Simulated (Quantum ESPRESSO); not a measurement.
# Worked example: self-consistent single point of Mg6CuBi (Amm2, 8 atoms in the cell) in Quantum ESPRESSO

Level of theory: PBEsol, PseudoDojo standard norm-conserving (PBESOL) pseudopotentials (plane waves; Quantum ESPRESSO).

Input as run:

```fortran
&control
    calculation = 'scf'
    prefix = 'Mg6CuBi'
    outdir = './out'
    pseudo_dir = './'
    tprnfor = .true.
    tstress = .true.
/
&system
    ibrav = 0
    nat = 8
    ntyp = 3
    ecutwfc = 95
    occupations = 'smearing'
    smearing = 'gaussian'
    degauss = 0.0099958
/
&electrons
    conv_thr = 1.0d-10
    mixing_beta = 0.7
/
ATOMIC_SPECIES
Mg    24.3050  Mg.upf
Cu    63.5460  Cu.upf
Bi   208.9804  Bi.upf
CELL_PARAMETERS angstrom
   4.9848700000     0.0000000000     0.0000000000
   0.0000000000     3.2458050000     5.4574650000
   0.0000000000    -3.2458050000     5.4574650000
ATOMIC_POSITIONS crystal
Mg    0.5000000000    0.8327600000    0.3360600000
Mg    0.5000000000    0.3360600000    0.8327600000
Mg    0.0000000000    0.6860300000    0.1442900000
Mg    0.0000000000    0.1442900000    0.6860300000
Mg    0.0000000000    0.6711500000    0.6711500000
Mg    0.0000000000    0.1595400000    0.1595400000
Cu    0.5000000000    0.8360400000    0.8360400000
Bi    0.5000000000    0.3341200000    0.3341200000
K_POINTS automatic
4 3 3  0 0 0
```

The program printed (abridged):

```
     Message from routine setup:
     using ibrav=0 with symmetry is DISCOURAGED, use correct ibrav instead
     G-vector sticks info
     --------------------
     sticks:   dense  smooth     PW     G-vecs:    dense   smooth      PW
     Sum        3425    3425    941               149051   149051   21521

     bravais-lattice index     =            0
     lattice parameter (alat)  =       9.4200  a.u.
     unit-cell volume          =    1191.7738 (a.u.)^3
     number of atoms/cell      =            8
     number of atomic types    =            3
     number of electrons       =        94.00
     number of Kohn-Sham states=           56
     kinetic-energy cutoff     =      95.0000  Ry
     charge density cutoff     =     380.0000  Ry
     scf convergence threshold =      1.0E-10
     mixing beta               =       0.7000
     number of iterations used =            8  plain     mixing
     Exchange-correlation= PBESOL
                           (   1   4  10   8   0   0   0)

     crystal axes: (cart. coord. in units of alat)
               a(1) = (   1.000000   0.000000   0.000000 )
               a(2) = (   0.000000   0.651131   1.094806 )
               a(3) = (   0.000000  -0.651131   1.094806 )

     reciprocal axes: (cart. coord. in units 2 pi/alat)
               b(1) = (  1.000000  0.000000 -0.000000 )
               b(2) = ( -0.000000  0.767894  0.456702 )
               b(3) = (  0.000000 -0.767894  0.456702 )

     ./Mg.upf
     Pseudo is Norm-conserving, Zval = 10.0
     Using radial grid of 1510 points,  4 beta functions with:

     ./Cu.upf
     Pseudo is Norm-conserving + core correction, Zval = 19.0
     Using radial grid of 1492 points,  6 beta functions with:

     ./Bi.upf
     Pseudo is Norm-conserving + core correction, Zval = 15.0
     Using radial grid of 1474 points,  8 beta functions with:

     atomic species   valence    mass     pseudopotential
     Mg               10.00    24.30500     Mg( 1.00)
     Cu               19.00    63.54600     Cu( 1.00)
     Bi               15.00   208.98040     Bi( 1.00)

      4 Sym. Ops. (no inversion) found

   Cartesian axes

     site n.     atom                  positions (alat units)
         1        Mg     tau(   1) = (   0.5000000   0.3234169   1.2796310  )
         2        Mg     tau(   2) = (   0.5000000  -0.3234169   1.2796310  )
         3        Mg     tau(   3) = (   0.0000000   0.3527439   0.9090392  )
         4        Mg     tau(   4) = (   0.0000000  -0.3527439   0.9090392  )
         5        Mg     tau(   5) = (   0.0000000   0.0000000   1.4695579  )
         6        Mg     tau(   6) = (   0.0000000   0.0000000   0.3493307  )
         7        Cu     tau(   7) = (   0.5000000   0.0000000   1.8306030  )
         8        Bi     tau(   8) = (   0.5000000   0.0000000   0.7315931  )

     number of k points=    12  Gaussian smearing, width (Ry)=  0.0100
                       cart. coord. in units 2pi/alat
        k(    1) = (   0.0000000   0.0000000   0.0000000), wk =   0.0555556
        k(    2) = (   0.0000000  -0.2559648   0.1522340), wk =   0.2222222
        k(    3) = (   0.0000000   0.0000000   0.3044680), wk =   0.1111111
   [... 9 lines left out ...]

     Dense  grid:   149051 G-vectors     FFT dimensions: (  60,  75,  75)

     Initial potential from superposition of free atoms

     starting charge      93.9942, renormalised to      94.0000

     Self-consistent Calculation

     iteration #  1     ecut=    95.00 Ry     beta= 0.70
     Davidson diagonalization with overlap
     ethr =  1.00E-02,  avg # of iterations =  4.9

     Threshold (ethr) on eigenvalues was too large:
     Diagonalizing with lowered threshold

     Davidson diagonalization with overlap
     ethr =  7.37E-04,  avg # of iterations =  1.2

     total energy              =   -1253.44935000 Ry
     estimated scf accuracy    <       0.70572779 Ry

     iteration #  2     ecut=    95.00 Ry     beta= 0.70
     Davidson diagonalization with overlap
     ethr =  7.51E-04,  avg # of iterations =  3.2

     total energy              =   -1253.68151271 Ry
     estimated scf accuracy    <       2.77118509 Ry

     iteration #  3     ecut=    95.00 Ry     beta= 0.70
     Davidson diagonalization with overlap
     ethr =  7.51E-04,  avg # of iterations =  2.6

     total energy              =   -1253.92559565 Ry
     estimated scf accuracy    <       0.20558256 Ry

   [... 8 blocks of this kind left out ...]

     iteration # 12     ecut=    95.00 Ry     beta= 0.70
     Davidson diagonalization with overlap
     ethr =  7.08E-12,  avg # of iterations =  3.9

     total energy              =   -1253.94461886 Ry
     estimated scf accuracy    <          9.2E-10 Ry

     iteration # 13     ecut=    95.00 Ry     beta= 0.70
     Davidson diagonalization with overlap
     ethr =  9.73E-13,  avg # of iterations =  2.0

     End of self-consistent calculation

          k = 0.0000 0.0000 0.0000 ( 18629 PWs)   bands (ev):

  -104.4180 -68.2498 -68.2483 -68.2167 -68.2159 -68.2070 -68.0396 -62.0339
   -61.9555 -61.9256 -35.2255 -35.2111 -35.2106 -35.2098 -35.2077 -35.1994
   -35.1953 -35.1945 -35.1882 -35.1816 -35.1756 -35.1669 -35.1610 -35.1573
   -35.1495 -35.0072 -35.0039 -34.9955 -14.9852 -14.9813 -14.9719 -14.9631
   -14.9450  -3.6782   1.9109   3.9130   4.0759   4.5880   4.6996   4.9612
     5.0887   5.0899   5.3025   5.4387   5.5888   5.8400   6.7989   8.5566
     9.6114  10.2008  10.3029  10.3259  10.3976  10.8597  11.4502  11.5045

          k = 0.0000-0.2560 0.1522 ( 18667 PWs)   bands (ev):

  -104.4180 -68.2497 -68.2484 -68.2165 -68.2161 -68.2070 -68.0396 -62.0339
   -61.9555 -61.9256 -35.2233 -35.2115 -35.2103 -35.2088 -35.2079 -35.2009
   -35.1952 -35.1927 -35.1895 -35.1824 -35.1751 -35.1678 -35.1612 -35.1556
   -35.1516 -35.0076 -35.0041 -34.9955 -14.9850 -14.9813 -14.9719 -14.9629
   -14.9446  -3.6035   1.4956   3.2775   3.3729   4.6878   4.8116   5.0465
     5.0761   5.2761   5.5910   5.8376   6.7351   7.2663   7.6533   7.9479
     8.6519   9.2203   9.4731   9.7085   9.8969  10.2120  10.9455  12.5482

   [... 10 blocks of this kind left out ...]

     the Fermi energy is     7.6016 ev

!    total energy              =   -1253.94461886 Ry
     estimated scf accuracy    <          6.1E-12 Ry
     smearing contrib. (-TS)   =      -0.00175210 Ry
     internal energy E=F+TS    =   -1253.94286676 Ry

     The total energy is F=E-TS. E is the sum of the following terms:
     one-electron contribution =    -903.80939759 Ry
     hartree contribution      =     450.36749645 Ry
     xc contribution           =    -182.06668495 Ry
     ewald contribution        =    -618.43428067 Ry

     convergence has been achieved in  13 iterations

     Forces acting on atoms (cartesian axes, Ry/au):

     atom    1 type  1   force =     0.00000000    0.00054447    0.00124788
     atom    2 type  1   force =     0.00000000   -0.00054447    0.00124788
     atom    3 type  1   force =     0.00000000   -0.00421491   -0.00563934
     atom    4 type  1   force =     0.00000000    0.00421491   -0.00563934
     atom    5 type  1   force =     0.00000000    0.00000000    0.00209688
     atom    6 type  1   force =     0.00000000    0.00000000    0.00805254
     atom    7 type  2   force =     0.00000000    0.00000000   -0.00025642
     atom    8 type  3   force =     0.00000000    0.00000000   -0.00111007

     Total force =     0.013167     Total SCF correction =     0.000011

          total   stress  (Ry/bohr**3)                   (kbar)     P=      -14.48
  -0.00020106   0.00000000   0.00000000          -29.58        0.00        0.00
   0.00000000  -0.00000867  -0.00000000            0.00       -1.28       -0.00
   0.00000000   0.00000000  -0.00008566            0.00        0.00      -12.60

   JOB DONE.
```

The run converged in 13 iterations.

The starting cell comes from a database of computed structures (which also holds hypothetical and non-ambient phases and stackings), without a prior relaxation at this level. Spin polarisation is off.

Cost on one core of a shared machine: roughly 2 min.
